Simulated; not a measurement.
Starting structure for the (21-31) surface of WC-type MoN in its 1x1 cell (cut with top plane Mo + N, bottom plane Mo + N), outermost plane spacing 0.15 Å in the ideal cut.

```yaml
crystal:
  lattice:
    - [4.04621, 0.00000, 0.00000]
    - [1.04869, 5.63596, 0.00000]
    - [0.00000, 0.00000, 26.00000]
  atoms:
    - { symbol: Mo, position: [0.42018, 0.32212, 0.30831] }
    - { symbol: N, position: [0.32355, 0.70914, 0.31403] }
    - { symbol: Mo, position: [0.84037, 0.64424, 0.34264] }
    - { symbol: N, position: [0.74373, 0.03126, 0.34836] }
    - { symbol: Mo, position: [0.26055, 0.96636, 0.37697] }
    - { symbol: N, position: [0.16392, 0.35338, 0.38269] }
    - { symbol: Mo, position: [0.68074, 0.28848, 0.41131] }
    - { symbol: N, position: [0.58410, 0.67550, 0.41703] }
    - { symbol: Mo, position: [0.10092, 0.61060, 0.44564] }
    - { symbol: N, position: [0.00429, 0.99762, 0.45136] }
    - { symbol: Mo, position: [0.52111, 0.93272, 0.47997] }
    - { symbol: N, position: [0.42447, 0.31974, 0.48569] }
    - { symbol: Mo, position: [0.94129, 0.25484, 0.51431] }
    - { symbol: N, position: [0.84466, 0.64186, 0.52003] }
    - { symbol: Mo, position: [0.36148, 0.57696, 0.54864] }
    - { symbol: N, position: [0.26484, 0.96398, 0.55436] }
    - { symbol: Mo, position: [0.78166, 0.89908, 0.58297] }
    - { symbol: N, position: [0.68503, 0.28610, 0.58869] }
    - { symbol: Mo, position: [0.20185, 0.22120, 0.61731] }
    - { symbol: N, position: [0.10521, 0.60822, 0.62303] }
    - { symbol: Mo, position: [0.62203, 0.54331, 0.65164] }
    - { symbol: N, position: [0.52540, 0.93033, 0.65736] }
    - { symbol: Mo, position: [0.04222, 0.86543, 0.68597] }
    - { symbol: N, position: [0.94558, 0.25245, 0.69169] }
```

The numbers are results of PBE (plane waves to 420 eV, PAW), not measurements.

Set-up: 24 atoms, Mo12N12, 10.0 Å thick at the start (thin: gaps and levels are the slab's own); mesh 10x7x1; 0.1 eV smearing; dipole correction on; all atoms relaxed; no symmetry held; no spin, no spin-orbit, no U.

Task: Which atoms move most when this structure relaxes, how far, and what energy is gained?

Result: the energy falls by 1.65 eV. Moves over a fifth of the largest (Å, atoms counted from 1):

```csv
atom,Δx,Δy,Δz
Mo23,0.02,0.23,-0.17
Mo1,0.05,0.13,0.17
N24,-0.09,-0.02,-0.16
N2,-0.02,-0.10,0.12
N22,0.05,-0.13,-0.02
N20,0.08,-0.04,0.06
N4,-0.07,0.07,0.00
Mo21,0.05,-0.06,-0.04
Mo3,0.00,0.05,0.06
N6,-0.06,0.00,-0.02
```

Path of the relaxation:

| step | E − E_final (eV) | largest force component (eV/Å) |
|---|---|---|
| 1 | 1.654 | 2.978 |
| 2 | 0.309 | 1.187 |
| 3 | 0.048 | 0.404 |
| 5 | 0.003 | 0.111 |
| 6 | 0.002 | 0.093 |
| 7 | 0.000 | 0.018 |
| 8 | 0.000 | 0.018 |
